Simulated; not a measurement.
Results of PBEsol (plane waves, PAW) for ZrO2 (model structure, started from the polar ZrO2 type, Pca2₁, No. 29, 12 atoms in the cell).

Numerical settings: plane-wave cutoff 520 eV, 6×8×8 k mesh (along the axes of the cell as run), Fermi–Dirac smearing 0.01 eV, scalar-relativistic PAW data made under PBE.

Cell (relaxed at this level):

```cif
data_O8Zr4
_chemical_formula_sum 'Zr4 O8'
_space_group_name_H-M_alt 'Pca21'
_space_group_IT_number 29
_space_group_name_Hall 'P 2c -2ac'
_cell_length_a 5.25675
_cell_length_b 5.05026
_cell_length_c 5.07053
_cell_angle_alpha 90.000
_cell_angle_beta 90.000
_cell_angle_gamma 90.000
loop_
_space_group_symop_operation_xyz
  'x, y, z'
  '-x, -y, z+1/2'
  '-x+1/2, y, z+1/2'
  'x+1/2, -y, z'
loop_
_atom_site_label
_atom_site_type_symbol
_atom_site_symmetry_multiplicity
_atom_site_Wyckoff_symbol
_atom_site_fract_x
_atom_site_fract_y
_atom_site_fract_z
_atom_site_occupancy
Zr1 Zr 4 a 0.03128 0.26717 0.24732 1
O1 O 4 a 0.36711 0.06994 0.10859 1
O2 O 4 a 0.23187 0.53810 0.00008 1
```

### Question
Predict the band gap and Γ–Γ gap.

### Answer

* **band gap**: 3.87 eV (on the SCF k mesh)
* **Γ–Γ gap**: 4.40 eV

Spin–orbit coupling is not included.

Cost on a shared machine: roughly 8 core-minutes.

A model structure was made by putting elements into a prototype or built by hand; here it ended with the formula and space group of a phase in our tables.
